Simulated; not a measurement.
```xyz
18
Lattice="4.2376 0.0000 0.0000 -2.1188 3.6699 0.0000 0.0000 0.0000 31.1410" Properties=species:S:1:pos:R:3 pbc="T T T"
Hg     0.0000     0.0000    -0.0022
S      0.0000     0.0000     2.5997
Hg     0.0000     4.8932     3.4579
S      0.0000     4.8932     6.0557
Hg     0.0000     2.4466     6.9160
S      0.0000     2.4466     9.5188
Hg     0.0000     4.8932    10.3781
S      0.0000     4.8932    12.9801
Hg     0.0000     2.4466    13.8383
S      0.0000     2.4466    16.4360
Hg     0.0000     0.0000    17.2964
S      0.0000     0.0000    19.8991
Hg     0.0000     2.4466    20.7585
S      0.0000     2.4466    23.3604
Hg     0.0000     0.0000    24.2186
S      0.0000     0.0000    26.8164
Hg     0.0000     4.8932    27.6767
S      0.0000     4.8932    30.2794
```

These are PBE (plane waves to 420 eV, PAW) values and carry that method's errors. No spin–orbit coupling; with elements this heavy it can move edges by tenths of an eV. Its k-point mesh 12×12×2, Fermi–Dirac width 0.01 eV.

### Question
Which polytype is this, and how does it compare with the cubic form?

### Answer
HgS 9R (hch), stacking ACBCBABAC, hexagonality 67 %, space group R3m (a stacking that need not occur in nature); +2.0 meV/atom against 3C, layer spacing over a = 0.8165 (ideal 0.8165), PBE gap 0.00 eV.
